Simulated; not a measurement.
## Carrier properties of wurtzite BP under load (space group P6_3mc; the stable form of BP is zincblende)

```
CELL_PARAMETERS angstrom
      3.16608     0.00000     0.00000
     -1.58304     2.74191     0.00000
      0.00000     0.00000     5.27719
ATOMIC_POSITIONS crystal
  B  0.66667 0.33333 0.50068
  B  0.33333 0.66667 0.00068
  P  0.66667 0.33333 0.87432
  P  0.33333 0.66667 0.37432
```

Method: PBEsol with spin-orbit coupling, rigid bands (plane waves, PAW). Condition of this run: biaxial stress xx = yy = 2 GPa (compression positive) (the target of the relaxation). How the cell was made: cell and atoms relaxed with PBEsol, then loaded as said.

- band gap = 0.75 eV
- electron conductivity mass (300 K, dilute) = 0.42 (x), 0.42 (y), 0.25 (z) mₑ
- hole conductivity mass (300 K, dilute) = 0.43 (x), 0.43 (y), 0.60 (z) mₑ
- effective density of states N_c (300 K) = 1.0e19 cm⁻³
- effective density of states N_v (300 K) = 1.0e19 cm⁻³
- density-of-states mass, electrons = 0.55 mₑ
- density-of-states mass, holes = 0.55 mₑ
- Seebeck coefficient, n-type 1e19 cm⁻³, 300 K = -227 μV/K
- Seebeck coefficient, p-type 1e19 cm⁻³, 300 K = 253 μV/K
- best p-type power factor at 300 K for τ = 10 fs (best axis; densities from 1e16 to 1e21 cm⁻³ tried, whether or not they can be reached) = 6.2 μW/(cm·K²) at 1e20 cm⁻³

Rigid bands; masses and Seebeck coefficients take one relaxation time τ for all states and one kind of carrier; polarons and phonon drag are left out.
